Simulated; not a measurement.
Band offset of GaP/ZnS (001) on ZnS by the potential line-up, from a (001) superlattice of 6 double layers of GaP and 6 of ZnS (both in the zinc blende type), in-plane lattice that of ZnS; at each interface one plane holds the two cations half and half, in a 2x1 pattern; the cell holds Zn12Ga12P12S12. Offsets are the edge of ZnS less that of GaP.

Values marked by level come from PBE (plane waves to 420 eV, PAW); r2SCAN (plane waves to 500 eV, PAW); HSE06 (plane waves to 420 eV, PAW). Geometries and values that name no level are of the first. Scalar-relativistic, without spin–orbit coupling; PBE gaps are too small against experiment. Its k-point mesh 3×6×1, Fermi–Dirac width 0.01 eV. HSE06 ran on meshes of its own (5×5×4); its edges and gaps are taken over the mesh and over extra points off it, mostly where PBE has its edges.

```csv
quantity (eV),GaP,ZnS
valence edge over the bulk's mean potential (HSE06),3.085,1.463
conduction edge over the same (HSE06),5.276,4.689
```

In the superlattice the mean electrostatic potential energy in ZnS lies +0.115 eV against that in GaP (PBE).

Q: Work out the offsets and the type of alignment.

A: Valence: 1.463 − (3.085) + (+0.115) = -1.507 eV. Conduction: 4.689 − (5.276) + (+0.115) = -0.472 eV. The junction is type II (staggered).
